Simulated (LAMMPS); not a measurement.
MD from the melt across the composition of Cu (fcc) with a share x of Cu sites Ni; each row has its own temperature.

Computed with classical MD, pair style eam, the elements' _u3.eam files (universal-3 set of Foiles, Baskes and Daw); code LAMMPS.

```
x                     volume   state                  enthalpy  self-diffusion coefficient of Cu (not corrected for cell size)  T (K)
----  ----------------------  ------  ------------------------  --------------------------------------------------------------  -----
0.25  13.590 ± 0.003 Å³/atom  liquid  -3.1396 ± 0.0004 eV/atom                                     (5.21 ± 0.06) × 10^-5 cm²/s   1670
0.5   13.472 ± 0.003 Å³/atom  liquid  -3.3178 ± 0.0006 eV/atom                                       (5.6 ± 0.1) × 10^-5 cm²/s   1770
0.75  13.346 ± 0.002 Å³/atom  liquid  -3.4959 ± 0.0005 eV/atom                                       (5.9 ± 0.1) × 10^-5 cm²/s   1880
```

Caution: a run this short can hold a crystal over, or a liquid under, the potential's own melting point, which these runs don't give.

States go by the mean squared displacement: a species diffuses where it passes 1.5 Å², still rises and gives D over 1e-6 cm²/s; a crystal has left its structure where atoms lie 0.35 Å off their sites on average or a cubic box changes its shape by 3 %, or the axial ratios of another lie 8 % off the starting cell's, which the potential's own relaxation can also do.

Errors of D are the spread over four groups of atoms in one short run; a floor of about 5 %, a picked value, is safer.

The ± values are statistical; the model's systematic error is not in them.
